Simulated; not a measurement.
System: F vacancy in MgF2 (Pnnm) (charge state +1). Method: PBE, PAW (plane waves to 420 eV).

72-site cell at the relaxed PBE lattice, the Γ point alone, smearing 0.01 eV, spin-restricted, no finite-size correction. Energies are static. The charge state is imposed; whether it is stable for some Fermi level was not computed. Forms of the defect that were not tried may lie lower.

One image of a converged migration path:

```
CELL_PARAMETERS angstrom
      9.39184     0.00000     0.00000
      0.00000     9.40091     0.00000
      0.00000     0.00000     9.27870
ATOMIC_POSITIONS crystal
  Mg 0.24748 0.25279 0.17382
  Mg 0.22931 0.27099 0.50082
  Mg 0.25291 0.24732 0.83555
  Mg 0.24816 0.75178 0.16844
  Mg 0.24776 0.75036 0.50101
  Mg 0.24949 0.75146 0.83490
  Mg 0.74855 0.25216 0.16843
  Mg 0.74996 0.25257 0.50102
  Mg 0.74876 0.25076 0.83490
  Mg 0.75306 0.74720 0.16477
  Mg 0.75051 0.74979 0.50190
  Mg 0.75542 0.74482 0.83611
  Mg 0.00125 0.00061 0.00141
  Mg 0.99496 0.00315 0.33458
  Mg 0.00086 0.99971 0.66719
  Mg 0.00220 0.49809 0.00052
  Mg 0.99594 0.50440 0.33235
  Mg 0.99592 0.50435 0.67000
  Mg 0.50053 0.99974 0.00150
  Mg 0.51843 0.98198 0.32564
  Mg 0.51380 0.98648 0.68556
  Mg 0.49960 0.49901 0.00145
  Mg 0.49717 0.50533 0.33461
  Mg 0.50053 0.49943 0.66721
  F  0.39480 0.10536 0.21736
  F  0.40594 0.09432 0.83413
  F  0.40128 0.60129 0.16532
  F  0.40152 0.60130 0.50490
  F  0.40033 0.59805 0.83345
  F  0.89892 0.09896 0.16530
  F  0.89888 0.09869 0.50493
  F  0.90218 0.09991 0.83343
  F  0.90175 0.59853 0.16639
  F  0.89875 0.60152 0.50037
  F  0.90395 0.59634 0.83603
  F  0.09688 0.40341 0.16749
  F  0.08768 0.41265 0.50378
  F  0.10114 0.39919 0.83185
  F  0.09830 0.90507 0.17158
  F  0.09818 0.90407 0.49810
  F  0.09975 0.90447 0.83353
  F  0.59527 0.40202 0.17157
  F  0.59622 0.40212 0.49812
  F  0.59585 0.40059 0.83354
  F  0.60064 0.89972 0.15727
  F  0.59111 0.90927 0.50682
  F  0.60488 0.89549 0.84375
  F  0.15868 0.14824 0.00461
  F  0.13956 0.16335 0.34212
  F  0.16139 0.14784 0.66079
  F  0.15173 0.65382 0.00070
  F  0.15096 0.65355 0.33414
  F  0.15103 0.65526 0.66849
  F  0.64539 0.15353 0.00321
  F  0.65351 0.14595 0.33828
  F  0.64290 0.15178 0.66511
  F  0.65400 0.64806 0.00063
  F  0.64739 0.65945 0.33436
  F  0.65184 0.65301 0.66790
  F  0.35201 0.34160 0.00459
  F  0.33699 0.36063 0.34207
  F  0.35237 0.33895 0.66086
  F  0.34679 0.85482 0.00316
  F  0.35446 0.84674 0.33827
  F  0.34857 0.85729 0.66514
  F  0.84647 0.34854 0.00069
  F  0.84680 0.34935 0.33416
  F  0.84507 0.34925 0.66852
  F  0.85228 0.84621 0.00062
  F  0.84083 0.85289 0.33435
  F  0.84731 0.84837 0.66794
```
Cell charge +1.

Problem. Which atoms (counted from 1) feel the largest forces?

Solution. 
```tsv
atom	element	Fx	Fy	Fz (eV/Å)
25	F	0.18	-0.18	-0.82
49	F	0.19	-0.10	0.03
61	F	0.10	-0.18	0.03
```
